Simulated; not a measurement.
## Point defects in InN

Base system: a 32-atom supercell of InN in the wurtzite structure (space group P6_3mc, No. 186; a = 3.537 Å, c = 5.714 Å) at its relaxed geometry.

One neutral defect a cell, atoms relaxed at fixed cell.

Level of theory: PBEsol, PAW, 420 eV (without spin-orbit coupling), earlier PAW set.

| change | largest displacement of a host atom from its site in the perfect cell | pressure |
|---|---|---|
| perfect supercell | – | 0.0 GPa |
| In vacancy | [?] | [?] |
| N interstitial (started 2.26 Å from the nearest host atom) | 0.72 Å | 4.0 GPa |
| In on a N site (antisite), symmetric start | 0.67 Å | 6.5 GPa |

Q: Some entries are withheld; estimate them.

A: 
- In vacancy, largest displacement of a host atom from its site in the perfect cell: 0.24 Å
- In vacancy, pressure: 0.5 GPa

The cell is small, so the values are those of an ordered compound at a high defect concentration; dilute-limit values will differ. A case with no gap was solved on a k-mesh chosen for an insulator, which is coarse for it. Defects with a symmetric start kept the site's symmetry and may sit on a saddle; the others started slightly shaken. The final runs are not spin-polarised.
